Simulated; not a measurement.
Start from WS2 (space group P6_3/mmc, No. 194; a = 3.1147 Å, c = 11.7724 Å; layered, stacked along the Cartesian z axis). Axes: x lies along a and z along c of the hexagonal cell.

Computed with PBEsol-D3(BJ), PAW, 420 eV (no spin-orbit coupling).

Base values:

- Smallest direct gap = 1.92 eV

Perturbation: compressive biaxial strain of 2.40 % in the plane normal to [001], as in epitaxy on a mismatched substrate; the out-of-plane cell vector and the atoms relax.

Task: How does this affect the in-plane stress and smallest direct gap?

Result: The mean in-plane stress (compression positive) amounts to +8.6 GPa; the smallest direct gap shrinks by 0.02 eV (1.92 eV → 1.90 eV).

With W present, leaving out spin-orbit coupling can change the band edges. Whether these cells are dynamically stable was not tested.
